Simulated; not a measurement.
## A computed series for GaN: response to strain

Consider GaN in the wurtzite structure (space group P6_3mc, No. 186; a = 3.218 Å, c = 5.243 Å). Axes: x lies along a and z along c of the hexagonal cell.

Strains are applied to the cell and any free atomic positions relax; under biaxial strain the out-of-plane vector relaxes too.

Level of theory: PBE, PAW, 420 eV (without spin-orbit coupling).

Notes on the quantities. pressure: mean of the normal stresses, compression positive.

```csv
change,ratio −ε⊥/ε∥,pressure
base,–,0.00 GPa
"biaxial strain −3.00 %, plane normal [001], relaxed out of plane",0.46,8.98 GPa
"biaxial strain −2.40 %, plane normal [001], relaxed out of plane",0.46,(withheld)
"biaxial strain −1.80 %, plane normal [001], relaxed out of plane",0.46,5.16 GPa
"biaxial strain −1.20 %, plane normal [001], relaxed out of plane",0.45,3.36 GPa
"biaxial strain −0.60 %, plane normal [001], relaxed out of plane",–,1.65 GPa
```

Problem. Complete the table.

Solution. 
- biaxial strain −2.40 %, plane normal [001], relaxed out of plane, pressure: 7.03 GPa

Stability against distortions was not tested.
